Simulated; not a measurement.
The size of the site moment on Mn in a series of structures.

Cell A: a supercell of 64 sites of GaAs (zinc blende, F-43m) with two times Mn on a Ga site (4 As at 2.46–2.47 Å); the closest two of these centres are 4.0 Å apart, k-point mesh 2×2×2.
```xyz
64
Lattice="11.4928 0.0000 0.0000 0.0000 11.4928 0.0000 0.0000 0.0000 11.4928" Properties=species:S:1:pos:R:3 pbc="T T T"
Ga    11.4955    11.4955     0.0021
Ga    11.5022     2.8852     2.8782
Ga     2.8852    11.5022     2.8782
Ga     2.8760     2.8760     0.0029
As     1.4400     1.4400     1.4383
As     1.4550     4.3023     4.3236
As     4.3023     1.4550     4.3236
As     4.3098     4.3098     1.4429
Ga    11.5069    11.5069     5.7537
Ga    11.4970     2.8706     8.6143
Ga     2.8706    11.4970     8.6143
Mn     2.8969     2.8969     5.7574
As     1.4653     1.4653     7.1736
As     1.4318     4.3095    10.0598
As     4.3095     1.4318    10.0598
As     4.3098     4.3098     7.1846
Ga    11.4871     5.7500    11.4932
Ga    11.4880     8.6244     2.8779
Ga     2.8643     5.7553     2.8771
Ga     2.8696     8.6254    11.4932
As     1.4273     7.1923     1.4296
As     1.4370    10.0656     4.3080
As     4.3174     7.1646     4.3236
As     4.3098    10.0562     1.4319
Ga    11.4950     5.7423     5.7337
Ga    11.4912     8.6213     8.6155
Ga     2.8674     5.7523     8.6245
Ga     2.8773     8.6175     5.7337
As     1.4358     7.1838     7.1755
As     1.4341    10.0576    10.0537
As     4.3101     7.1878    10.0598
As     4.3098    10.0562     7.1778
Ga     5.7500    11.4871    11.4932
Ga     5.7553     2.8643     2.8771
Ga     8.6244    11.4880     2.8779
Ga     8.6254     2.8696    11.4932
As     7.1923     1.4273     1.4296
As     7.1646     4.3174     4.3236
As    10.0656     1.4370     4.3080
As    10.0562     4.3098     1.4319
Ga     5.7423    11.4950     5.7337
Ga     5.7523     2.8674     8.6245
Ga     8.6213    11.4912     8.6155
Ga     8.6175     2.8773     5.7337
As     7.1838     1.4358     7.1755
As     7.1878     4.3101    10.0598
As    10.0576     1.4341    10.0537
As    10.0562     4.3098     7.1778
Ga     5.7436     5.7436     0.0029
Ga     5.7344     8.6103     2.8782
Ga     8.6103     5.7344     2.8782
Ga     8.6169     8.6169     0.0021
As     7.1796     7.1796     1.4383
As     7.1827    10.0469     4.3080
As    10.0469     7.1827     4.3080
As    10.0562    10.0562     1.4328
Mn     5.7227     5.7227     5.7574
Ga     5.7490     8.6154     8.6143
Ga     8.6154     5.7490     8.6143
Ga     8.6056     8.6056     5.7537
As     7.1544     7.1544     7.1736
As     7.1855    10.0549    10.0537
As    10.0549     7.1855    10.0537
As    10.0562    10.0562     7.1778
```

Cell B: a supercell of 64 sites of GaSb (zinc blende, F-43m) with two times Mn on a Ga site (4 Sb neighbours at nearly equal distances); the closest two of these centres are 4.3 Å apart, k-point mesh 2×2×2.
```xyz
64
Lattice="12.4285 0.0000 0.0000 0.0000 12.4285 0.0000 0.0000 0.0000 12.4285" Properties=species:S:1:pos:R:3 pbc="T T T"
Ga    12.4299    12.4299     0.0095
Ga    12.4359     3.1161     3.1128
Ga     3.1161    12.4359     3.1128
Ga     3.1076     3.1076     0.0088
Sb     1.5564     1.5564     1.5622
Sb     1.5680     4.6577     4.6701
Sb     4.6577     1.5680     4.6701
Sb     4.6607     4.6607     1.5651
Ga    12.4432    12.4432     6.2278
Ga    12.4323     3.1047     9.3195
Ga     3.1047    12.4323     9.3195
Mn     3.1248     3.1248     6.1985
Sb     1.5906     1.5906     7.7520
Sb     1.5516     4.6578    10.8749
Sb     4.6578     1.5516    10.8749
Sb     4.6607     4.6607     7.7425
Ga    12.4244     6.2179    12.4245
Ga    12.4211     9.3288     3.1170
Ga     3.1007     6.2206     3.1103
Ga     3.1035     9.3254    12.4245
Sb     1.5428     7.7785     1.5468
Sb     1.5545    10.8848     4.6628
Sb     4.6636     7.7533     4.6701
Sb     4.6607    10.8749     1.5439
Ga    12.4300     6.2115     6.2112
Ga    12.4287     9.3211     9.3215
Ga     3.1100     6.2113     9.3175
Ga     3.1099     9.3198     6.2112
Sb     1.5555     7.7658     7.7636
Sb     1.5489    10.8775    10.8714
Sb     4.6635     7.7697    10.8749
Sb     4.6607    10.8749     7.7665
Ga     6.2179    12.4244    12.4245
Ga     6.2206     3.1007     3.1103
Ga     9.3288    12.4211     3.1170
Ga     9.3254     3.1035    12.4245
Sb     7.7785     1.5428     1.5468
Sb     7.7533     4.6636     4.6701
Sb    10.8848     1.5545     4.6628
Sb    10.8749     4.6607     1.5439
Ga     6.2115    12.4300     6.2112
Ga     6.2113     3.1100     9.3175
Ga     9.3211    12.4287     9.3215
Ga     9.3198     3.1099     6.2112
Sb     7.7658     1.5555     7.7636
Sb     7.7697     4.6635    10.8749
Sb    10.8775     1.5489    10.8714
Sb    10.8749     4.6607     7.7665
Ga     6.2138     6.2138     0.0088
Ga     6.2052     9.3139     3.1128
Ga     9.3139     6.2052     3.1128
Ga     9.3200     9.3200     0.0095
Sb     7.7649     7.7649     1.5622
Sb     7.7668    10.8650     4.6628
Sb    10.8650     7.7668     4.6628
Sb    10.8749    10.8749     1.5571
Mn     6.1966     6.1966     6.1985
Ga     6.2167     9.3176     9.3195
Ga     9.3176     6.2167     9.3195
Ga     9.3066     9.3066     6.2278
Sb     7.7307     7.7307     7.7520
Sb     7.7725    10.8723    10.8714
Sb    10.8723     7.7725    10.8714
Sb    10.8749    10.8749     7.7650
```

Plane-wave PAW calculations with the program, its default PAW set, cutoff 420 eV, 500 eV for r2SCAN. The structures are at rest with PBE, within the held lattices; other levels are single points on them. Neutral cells; Fermi-Dirac smearing of at most 0.05 eV in the solids, energies taken to zero width. The lattices are those relaxed with PBE, so at other levels the solids can be strained, which adds to the spread. The cells are relaxed from a start prepared with the learned potential CHGNet, A on the 2×2×2 mesh and B at a single k-point, till forces fall under 0.03 eV/Å, which some starts already meet. No structure search was made; lower ones may exist. The runs are scalar-relativistic, without spin-orbit coupling. No search over spin orders was made beyond those shown. Values are for these cell sizes. A dispersion term ran beside these levels; it doesn't touch the electrons. Spin density integrated in a sphere around each atom; mean over the atoms, with the range where they differ.

Problem. What does PBE give for the size of the site moment on Mn of each cell (μB)?

Solution. 
```json
[
 {"system": "A", "PBE": "3.59"},
 {"system": "B", "PBE": "3.80"}
]
```

With PBE the value of B exceeds that of A by 0.21 μB.

Problem. How do the other levels compare?

Solution. 
```tsv
system	r2SCAN
A	3.88
B	4.10
```

With r2SCAN the value of B exceeds that of A by 0.22 μB.
